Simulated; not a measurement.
```xyz
1
Lattice="0.0000 1.9358 1.9551 1.9358 0.0000 1.9551 1.9358 1.9358 0.0000" Properties=species:S:1:pos:R:3 pbc="T T T"
Ir     0.0000     0.0000     0.0000
```

No spin polarisation.

Level of theory: PBE (plane waves to 420 eV, PAW, scalar-relativistic without spin-orbit coupling). k-mesh 29×29×29 (Γ-centred); smearing 0.1 eV (Fermi–Dirac).

Predict the pressure and band gap.

The pressure (mean of the normal stresses, compression positive) comes out as -3.3 GPa and the band gap is zero.

The cells carry an imposed strain or load. No phonon test of stability was made. The final runs are not spin-polarised. The cell was made from Ir in the fcc (Cu type) structure (space group Fm-3m, No. 225) by this change: uniaxial strain ε_zz = +1.00 %.

The program is a code for electronic structure.
